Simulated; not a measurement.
The starting structures come from a database of crystals and need not be the phases stable at ambient conditions.

 Where the default PAW files enter, the runs use the earlier of the program's two default sets.

By LDA and PBEsol, the system below comes out a metal.

Given:

```
CELL_PARAMETERS angstrom
      4.00528     0.00000     0.00000
     -2.00264     3.46867     0.00000
      0.00000     0.00000     5.01505
ATOMIC_POSITIONS crystal
  Co 0.66667 0.33333 0.25000
  Co 0.33333 0.66667 0.75000
  Co 0.00000 0.00000 0.50000
  Co 0.00000 0.00000 0.00000
  Ge 0.33333 0.66667 0.25000
  Ge 0.66667 0.33333 0.75000
```

Space group of this cell: P6_3/mmc. The cell is taken as given; by PBEsol its mean pressure is -9.4 GPa.

Signs of the converged moments (0: under 0.4 μB), in the order of the atoms: 0 0 0 0 0 0.

The current runs along the normal of the first two printed vectors, the (001) plane. All runs by the program, plane waves and PAW, without spin-orbit coupling; the base is PBEsol. G/A is the ballistic (Sharvin) conductance per area, from counting open channels on a 30 × 30 mesh of wavevectors across the current, averaged over 0.1 eV about the Fermi level. Differences of one in the last printed digit can come from this mesh.

| run | mean pressure (GPa) | G/A, both spins (10¹⁵ S/m²) |
|---|---|---|
| base | -9.4 | 0.72 |
| all lengths scaled by 0.98 | 3.7 | … |
| lda in place of pbesol | -15.6 | … |
| lengths across the current scaled by 0.98, ions clamped | -0.5 | … |

Q: Fill in the missing entries.

A: 
- all lengths scaled by 0.98, G/A, both spins (10¹⁵ S/m²): 0.74
- lda in place of pbesol, G/A, both spins (10¹⁵ S/m²): 0.71
- lengths across the current scaled by 0.98, ions clamped, G/A, both spins (10¹⁵ S/m²): 0.76
